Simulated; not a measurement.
The parent structure is Lu in the hcp (Mg type) structure (space group P6_3/mmc, No. 194; a = 3.504 Å, c = 5.452 Å). Axes: x lies along a and z along c of the hexagonal cell.

Level of theory: plane-wave PAW DFT at the r2SCAN level (unnamed code 500 eV), scalar-relativistic without spin-orbit coupling.

Modification: a free-standing slab of 7 layers (7 atoms, 1 a layer) is cut normal to the z axis, with 15 Å of vacuum and the in-plane cell held at bulk.

### Question
What happens to the excess energy per area of both faces?

### Answer
The excess energy per area of both faces (slab less bulk energy over the cell's area: twice a surface energy) is 2.6 J/m² (uncertain by up to 0.1 J/m²).

### Question
How does this affect the change of the spacing d12 from its bulk value of 2.726 Å?

### Answer
The change of the spacing d12 from its bulk value of 2.726 Å comes out as -0.6 %.

Slab and bulk use the same in-plane k-mesh (15 × 15), with 1 point along z for the slab and 9 for the bulk. No phonon test of stability was made.
